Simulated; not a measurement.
The starting structures come from a database of crystals and need not be the phases stable at ambient conditions.

By PBEsol, the system below comes out a metal.

Number of open channels of spin up (imposed ferromagnetic order) at the Fermi level over the two-dimensional zone of Fe₃Ge (P6_3/mmc, not sure to be the ambient phase, 8 atoms a cell, 12.2 Å³ an atom, -11 GPa at this level), current along the normal of (110), in fractions of the in-plane reciprocal vectors; no spin-orbit coupling.

Calculation: PBEsol (plane waves, PAW).

```
|0862620444444444026268|
|4882620444222444026288|
|4886822442222244228688|
|4686846422222224648686|
|4696948622222226849696|
|4666948822222228849666|
|4696948622222226849696|
|4686846422222224648686|
|4886822442222244228688|
|4882620444222444026288|
|0862620444444444026268|
|0880400044444440004088|
```
Scale: ten equal steps from 0 (start of '0') to 5 (end of '9'), in the order '0123456789'; x runs from -0.500 to 0.455, y from -0.500 (bottom) to 0.417 (top).

The cell's area is 37.85 Å². Estimate the mean number of channels and the conductance per area of one spin.

Mean 2.19 channels, 7 % of the zone closed; G/A = 3.874 × 10⁻⁵ S × 2.19 / 37.85 Å² = 0.22 × 10¹⁵ S/m².
